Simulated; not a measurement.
A structure of (Pb,Sn)Se alloy cell PbSnSe2 (rock salt start) off equilibrium:

```
CELL_PARAMETERS angstrom
      0.00000     6.13502     6.13502
      6.13488     0.00019     6.13483
      6.13488     6.13483     0.00019
ATOMIC_POSITIONS crystal
  Pb 0.00000 0.00000 0.00000
  Pb 0.00000 0.00000 0.50000
  Sn 0.00000 0.50000 0.00000
  Sn 0.00000 0.50000 0.50000
  Sn 0.50000 0.00000 0.00000
  Pb 0.50000 0.00000 0.50000
  Sn 0.50000 0.50000 0.00000
  Pb 0.50000 0.50000 0.50000
  Se 0.25000 0.25149 0.24852
  Se 0.24927 0.25073 0.75073
  Se 0.25073 0.74927 0.24927
  Se 0.25000 0.74850 0.75150
  Se 0.75000 0.25150 0.24850
  Se 0.74927 0.25073 0.75073
  Se 0.75073 0.74927 0.24927
  Se 0.75000 0.74852 0.75149
```

All values below come from PBE (plane waves to 420 eV, PAW). No spin–orbit coupling. Its k-point mesh 4×4×4, Fermi–Dirac width 0.01 eV.

Question: What forces act on the atoms (eV/Å, in the order given), and what is the pressure?

Answer: 
| atom | Fx | Fy | Fz |
|---|---|---|---|
| Pb1 | 0.000 | 0.000 | 0.000 |
| Pb2 | 0.000 | 0.000 | 0.000 |
| Sn3 | 0.000 | 0.000 | 0.000 |
| Sn4 | 0.000 | 0.000 | 0.000 |
| Sn5 | 0.000 | 0.000 | 0.000 |
| Pb6 | 0.000 | 0.000 | 0.000 |
| Sn7 | 0.000 | 0.000 | 0.000 |
| Pb8 | 0.000 | 0.000 | 0.000 |
| Se9 | 0.000 | -0.128 | 0.128 |
| Se10 | 0.130 | 0.000 | 0.000 |
| Se11 | -0.130 | 0.000 | 0.000 |
| Se12 | 0.000 | 0.130 | -0.130 |
| Se13 | 0.000 | -0.130 | 0.130 |
| Se14 | 0.130 | 0.000 | 0.000 |
| Se15 | -0.130 | 0.000 | 0.000 |
| Se16 | 0.000 | 0.128 | -0.128 |

Pressure: 0.13 GPa.
